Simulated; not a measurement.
## A computed series for K3Sb: pressure series

The reference is K₃Sb (space group P6_3/mmc, No. 194; a = 6.015 Å, c = 10.677 Å).

Cell and atoms are relaxed at each pressure.

Method: DFT with PBEsol, PAW potentials and a 420 eV plane-wave cutoff, no spin-orbit coupling.

Computed cases, in order: pressure −2 GPa; 0 GPa (base); pressure 0.3 GPa; pressure 0.7 GPa; pressure 1.5 GPa; pressure 3 GPa; pressure 5 GPa; pressure 7.5 GPa; pressure 10 GPa.

Question: Between which two neighbouring cases does the band gap open or close?

Answer: Between pressure −2 GPa (zero) and 0 GPa (base) (0.43 eV). The whole series: pressure −2 GPa: zero; 0 GPa (base): 0.43 eV; pressure 0.3 GPa: 0.46 eV; pressure 0.7 GPa: 0.50 eV; pressure 1.5 GPa: 0.56 eV; pressure 3 GPa: 0.65 eV; pressure 5 GPa: 0.74 eV; pressure 7.5 GPa: 0.82 eV; pressure 10 GPa: 0.86 eV.

With Sb present, leaving out spin-orbit coupling can change the band edges. Load acts through the strain it causes; cell and atoms are relaxed under it. Stability against distortions was not tested. No other phases were tried under pressure. All final runs are without spin polarisation. The zero or small gap of K3Sb under pressure −2 GPa can change with the level of theory.
